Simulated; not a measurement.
Start from SnTe in the rock salt structure (space group Fm-3m, No. 225; a = 6.289 Å). Axes: x, y, z lie along the cube axes.

The values are results of PBEsol/PAW, scalar-relativistic without spin-orbit coupling, not measurements.

Base values:

```
Quantity                         Result
-----------------------------  --------
Shortest interatomic distance  314.5 pm
```

It is then changed as follows: biaxial strain +0.83 %, plane normal [111], relaxed out of plane (Cartesian); in-plane vectors clamped, the third vector and the atoms free.

Task: What happens to the shortest interatomic distance and energy relative to the base?

Result: The shortest interatomic distance goes up by 0.8 pm to 315.3 pm; the energy goes up by 0.9 meV/atom.

Symmetry kept the atoms on inversion centres in both structures, so the polar off-centring along [111] that SnTe shows at low temperature could not appear. Stability against such distortions was not tested. The final runs are not spin-polarised.
